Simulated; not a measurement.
# L1₀ (CuAu-type) CoPt: bulk modulus B0 by level of theory

No measured value is used here.

| level (code) | value (GPa) | cell (Å³/atom) |
|---|---|---|
| LDA | 272 | 12.59 |
| PBE | ? | 13.52 |
| PBEsol | 250 | 12.95 |
| r²SCAN | 227 | 13.36 |

Some entries are withheld; supply them.


- PBE, value (GPa): 217

Spin-polarised runs: LDA (parallel moments), PBE (parallel moments), PBEsol (parallel moments), r²SCAN (parallel moments). Density-functional levels without +SOC have no spin–orbit coupling. Each level is taken at its own relaxed cell. Cutoffs differ between the levels. The program's density-functional and Hartree–Fock values are scalar-relativistic unless marked +SOC, with PAW data made under PBE.
